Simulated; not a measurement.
**CrAs, response to strain and stress**

The reference is CrAs in the NiAs type structure (space group P6_3/mmc, No. 194; a = 3.5751 Å, c = 5.5202 Å; ferromagnetic; relaxed with 0.1 eV smearing). Axes: x lies along a and z along c of the hexagonal cell.

Atoms relax in every strained cell; under biaxial strain the out-of-plane vector relaxes, under stress the whole cell.

All numbers come from PBEsol (PAW, spin-orbit coupling left out).

Task: Only one of these keeps the space group of the base. Which?
A) uniaxial strain ε_yy = −0.78 %
B) tensor shear ε_xy = −3.88 %
C) biaxial strain −0.86 %, plane normal [001]
D) uniaxial strain ε_xx = −2.57 %

Result: C, biaxial strain −0.86 %, plane normal [001]. Computed: uniaxial strain ε_xx = −2.57 %: Cmcm (No. 63); biaxial strain −0.86 %, plane normal [001]: P6_3/mmc (No. 194); uniaxial strain ε_yy = −0.78 %: Cmcm (No. 63); tensor shear ε_xy = −3.88 %: P2_1/m (No. 11)

Magnetic state unchecked against other starts. Relaxations can't break the symmetry they start with, and stability was not tested.
